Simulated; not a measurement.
Start from BaS in the rock salt structure (space group Fm-3m, No. 225; a = 6.429 Å). Axes: x, y, z lie along the cube axes.

Method: PBE (PAW, without spin-orbit coupling).

Strains are applied to the cell and any free atomic positions relax; under biaxial strain the out-of-plane vector relaxes too.

One change was made to it. Results:

The band gap decreases by 0.046 eV to 2.19 eV; the volume per atom grows by 0.90 Å³ (33.21 Å³ → 34.11 Å³); the pressure (mean of the normal stresses, compression positive) decreases by 1.09 GPa (-0.01 GPa → -1.10 GPa).

Question: Which change produced these results?
(A) biaxial strain −0.42 %, plane normal [111], relaxed out of plane
(B) biaxial strain +1.67 %, plane normal [111], relaxed out of plane
(C) biaxial strain +2.50 %, plane normal [111], relaxed out of plane
(D) biaxial strain −2.08 %, plane normal [111], relaxed out of plane

Answer: C, biaxial strain +2.50 %, plane normal [111], relaxed out of plane. For comparison, the pressure in the other runs: biaxial strain −0.42 %, plane normal [111], relaxed out of plane gives 0.19 GPa; biaxial strain +1.67 %, plane normal [111], relaxed out of plane gives -0.75 GPa; biaxial strain −2.08 %, plane normal [111], relaxed out of plane gives 1.02 GPa.

No phonon test of stability was made.
